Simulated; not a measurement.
**Response to strain in Ag**

Base system: Ag in the fcc (Cu type) structure (space group Fm-3m, No. 225; a = 4.149 Å; relaxed with 0.1 eV smearing). Axes: x, y, z lie along the cube axes.

Strains are applied to the cell and any free atomic positions relax.

Calculations: PBE (plane waves to 420 eV, PAW, spin-orbit coupling left out), earlier PAW set.

Notes on the quantities. energy relative to the base: free energy F.

```csv
change,pressure,volume per atom,energy relative to the base
base,0.0 GPa,17.85 Å³,0 meV/atom
isotropic strain −2.46 %,8.4 GPa,16.57 Å³,+31 meV/atom
isotropic strain +1.46 %,(withheld),18.65 Å³,+9.1 meV/atom
uniaxial strain ε_xx = +4.92 %,-3.7 GPa,18.73 Å³,(withheld)
tensor shear ε_yz = −2.82 %,0.3 GPa,17.84 Å³,(withheld)
tensor shear ε_yz = −1.59 %,0.1 GPa,17.85 Å³,(withheld)
```

### Question
Complete the table.

### Answer

- isotropic strain +1.46 %, pressure: -3.5 GPa
- uniaxial strain ε_xx = +4.92 %, energy relative to the base: +13 meV/atom
- tensor shear ε_yz = −2.82 %, energy relative to the base: +7.2 meV/atom
- tensor shear ε_yz = −1.59 %, energy relative to the base: +2.2 meV/atom

No phonon test of stability was made.

The program is an electronic-structure code.
